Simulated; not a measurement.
# Response to strain in Mg2Si

The reference is Mg₂Si (space group Fm-3m, No. 225; a = 6.326 Å). Axes: x, y, z lie along the cube axes.

Strains are applied to the cell and any free atomic positions relax; under biaxial strain the out-of-plane vector relaxes too; under stress the whole cell relaxes.

Levels (PAW): PBEsol (420 eV, no SOC); r2SCAN (500 eV, without spin-orbit coupling).

Band gaps by level, all at the geometries relaxed with PBEsol:

```tsv
case	PBEsol	r2SCAN
base	0.12 eV	0.44 eV
biaxial strain +4.14 %, plane normal [111], relaxed out of plane	zero	___
isotropic strain −3.79 %	zero	___
isotropic strain −0.34 %	0.10 eV	0.43 eV
tensor shear ε_xy = −0.46 %	0.08 eV	0.40 eV
uniaxial stress, 5 GPa tension along x	zero	___
```

**Question.** Complete the table.

**Answer.** 
- biaxial strain +4.14 %, plane normal [111], relaxed out of plane, r2SCAN: 0.15 eV
- isotropic strain −3.79 %, r2SCAN: 0.29 eV
- uniaxial stress, 5 GPa tension along x, r2SCAN: 0.31 eV

Single points use the geometry relaxed with PBEsol. Beyond what the load breaks, stability against distortions was not tested. The final runs are not spin-polarised. A zero or small gap of Mg2Si can be the functional's error rather than a property of the material.
